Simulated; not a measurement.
The parent structure is SrTe in the rock salt structure (space group Fm-3m, No. 225; a = 6.719 Å). Axes: x, y, z lie along the cube axes.

(Cell as relaxed with PBE.)

Levels (PAW): PBE (420 eV, spin-orbit coupling left out); PBEsol (420 eV, scalar-relativistic without spin-orbit coupling).

Each level relaxes its own structure.

| base | PBE | PBEsol |
|---|---|---|
| volume per atom | 37.92 Å³ | 36.05 Å³ |
| lattice parameter a | 6.719 Å | 6.607 Å |
| band gap | 1.78 eV | 1.57 eV |

One thing is altered: tensile biaxial strain of 4.22 % in the plane normal to [111], as in epitaxy on a mismatched substrate; the out-of-plane cell vector and the atoms relax.

| quantity | PBE | PBEsol |
|---|---|---|
| shortest interatomic distance | 3.414 Å | ? |
| ratio −ε⊥/ε∥ | 0.89 | ? |

**Question.** What does PBEsol give?

**Answer.** 
- shortest interatomic distance, PBEsol: 3.354 Å
- ratio −ε⊥/ε∥, PBEsol: 0.96

PBE's shortest interatomic distance lies 0.060 Å above PBEsol's (1.8 %); PBE's ratio −ε⊥/ε∥ lies 0.07 below PBEsol's. Neither level is exact; PBEsol is the comparison here, not a measurement.

With Te present, leaving out spin-orbit coupling can change the band edges. Stability against distortions was not tested.
